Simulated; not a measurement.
An input (Kohn–Sham DFT with the r2SCAN functional, run with PAW and 500 eV plane waves, no SOC):

Input:
```yaml
crystal:
  lattice:
    - [3.6422753248, 0, 0]
    - [0, 3.6422753248, 0]
    - [0, 0, 11.544192215]
  atoms:
    - { symbol: Se, position: [0.5, 0, 0.8764074507] }
    - { symbol: Pt, position: [0, 0.5, 0.5784821824] }
    - { symbol: Pt, position: [0.5, 0, 0.4215178176] }
    - { symbol: Se, position: [0, 0.5, 0.1235925493] }
    - { symbol: Mg, position: [0.5, 0, 0.6514861432] }
    - { symbol: Mg, position: [0, 0.5, 0.3485138568] }
    - { symbol: Mg, position: [0.5, 0, 0.1723781506] }
    - { symbol: Mg, position: [0, 0.5, 0.8276218494] }
basis: { ecutwfc: 500, ecutrho_ratio: 4, xc_grid: 4, fft_grid_basis: typed }
kpoints: { mp_grid: { grid: [13, 13, 4] } }
hamiltonian:
  xc: r2scan
  dispersion: none
  pseudopotentials: { kind: paw }
scf: { occupations: { method: fermi_dirac, width: 0.05 }, convergence: { dr2_threshold: 0.0000000008 } }
output: { forces: true, stress: true }
checkpoint: { write: state.ck, write_every: 1000 }
```

Q: Which symmetry and how many k-points will the program report, and about how many plane waves at Γ?

A: Space group P4/nmm (ITA 129) with 16 operations, k-points 84 of 676, and 3907 plane waves at Γ.

Each cell is one ordered arrangement of few atoms, which overstates ordering effects compared with a random alloy. Whether these cells are dynamically stable was not tested. All final runs are without spin polarisation. The cell was made from MgSe by this change: x(Pt) = 0.5, 8 atoms, P4/nmm.
